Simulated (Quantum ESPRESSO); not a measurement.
Quantum ESPRESSO run on BeO (P6_3mc, 8 atoms in the cell): self-consistent single point.

Method of the run: LDA (PZ), GBRV 1.5 ultrasoft (LDA) pseudopotentials (plane waves; Quantum ESPRESSO 7.5).

```
BeO
1.0
    2.68227     0.00000     0.00000
   -1.34113     2.32291     0.00000
    0.00000     0.00000     8.78105
Be O
4 4
Direct
  0.00000   0.00000   0.00000
  0.00000   0.00000   0.50000
  0.66667   0.33333   0.75018
  0.33333   0.66667   0.25018
  0.00000   0.00000   0.81216
  0.00000   0.00000   0.31216
  0.66667   0.33333   0.56329
  0.33333   0.66667   0.06329
```

Reference input (self-consistent single point, DFT, LDA (PZ), plane waves, GBRV 1.5 ultrasoft (LDA) pseudopotentials): ecutwfc = 40 Ry; ecutrho = 200 Ry; occupations = smearing; smearing = cold; degauss = 0.0147 Ry; potentials = {Be: be_lda_v1.4.uspp.F.UPF, O: o_lda_v1.2.uspp.F.UPF}; K_POINTS = automatic 11 11 3 0 0 0; conv_thr = 1e-10 Ry; mixing_beta = 0.3. This run's input differs from it in these lines:

```diff
@@ -14,4 +14,4 @@
    ntyp = 2
-   ecutwfc = 40
-   ecutrho = 200
+   ecutwfc = 80
+   ecutrho = 400
    occupations = 'smearing'
```

Log, with long lists cut:

```
     Self-consistent Calculation

     iteration #  1     ecut=    80.00 Ry     beta= 0.30

     total energy              =    -242.13546694 Ry
     estimated scf accuracy    <       1.08577497 Ry

     iteration #  2     ecut=    80.00 Ry     beta= 0.30

     total energy              =    -242.23356917 Ry
     estimated scf accuracy    <       0.10555610 Ry

     iteration #  3     ecut=    80.00 Ry     beta= 0.30

     total energy              =    -242.24152320 Ry
     estimated scf accuracy    <       0.02335232 Ry

   [... 7 blocks of this kind left out ...]

     iteration # 11     ecut=    80.00 Ry     beta= 0.30

     total energy              =    -242.24241426 Ry
     estimated scf accuracy    <          3.8E-10 Ry

     iteration # 12     ecut=    80.00 Ry     beta= 0.30
     End of self-consistent calculation

     the Fermi energy is     9.9642 ev

!    total energy              =    -242.24241426 Ry
     estimated scf accuracy    <          3.3E-11 Ry
     smearing contrib. (-TS)   =       0.00000000 Ry
     internal energy E=F+TS    =    -242.24241426 Ry

     convergence has been achieved in  12 iterations

     Forces acting on atoms (cartesian axes, Ry/au):

     atom    1 type  1   force =    -0.00000000   -0.00000000    0.00580421
     atom    2 type  1   force =     0.00000000    0.00000000    0.00580421
     atom    3 type  1   force =    -0.00000000    0.00000000   -0.00180883
     atom    4 type  1   force =     0.00000000   -0.00000000   -0.00180883
     atom    5 type  2   force =    -0.00000000   -0.00000000    0.00469972
   [... lines left out ...]

     Total force =     0.016411     Total SCF correction =     0.000002

          total   stress  (Ry/bohr**3)                   (kbar)     P=      -55.22
  -0.00033833   0.00000000   0.00000000          -49.77        0.00        0.00
   0.00000000  -0.00033833   0.00000000            0.00      -49.77        0.00
   0.00000000   0.00000000  -0.00044948            0.00        0.00      -66.12

   JOB DONE.
```

The run converged in 12 iterations. Against the reference run the free energy falls by 7.5 meV/atom, the pressure goes from -5.76 to -5.52 GPa, the largest force stays at 0.224 eV/Å and the gap on the mesh hardly changes (7.627 to 7.629 eV).

The starting cell was generated: these elements placed on a structure prototype, without a prior relaxation; it need not be a known phase or ordering of this composition. Its lattice was rescaled by a random factor within 2.5 % of one.

Cost on one core of a shared machine: roughly 80 s.
